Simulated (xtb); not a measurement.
xtb 6.7.1, GFN2-xTB: Ga2(mu-NH2)2(NMe2)4 (C[N](C)[Ga]([NH2])[N](C)C.C[N](C)[Ga]([NH2])[N](C)C), 44 atoms. The geometry is a generated start, not checked to be a minimum at this level.

```yaml
run_flags: --grad
method: GFN2-xTB
"--acc": 1 (default)
"--etemp (K)": 300 (default)
basis_functions: 104
valence_electrons: 96
```

One run each on 1 thread. Values of broydamp tried: 0.02, 0.05, 0.1, 0.2, 0.4 (default), 0.6, 0.8, 1.

Problem. Which value of broydamp needs the fewest SCC iterations, and what happens away from it?

Solution. Fewest SCC iterations, within one of each other: 0.2 with 14, 0.4 (default) with 13, 0.6 with 13, 0.8 with 13, 1 with 13. The count rises to 20 at 0.02. All converge to one solution.

| broydamp | SCC iterations | end |
|---|---|---|
| 0.02 | 20 | same solution |
| 0.05 | 18 | same solution |
| 0.1 | 17 | same solution |
| 0.2 | 14 | same solution |
| 0.4 (default) | 13 | same solution |
| 0.6 | 13 | same solution |
| 0.8 | 13 | same solution |
| 1 | 13 | same solution |
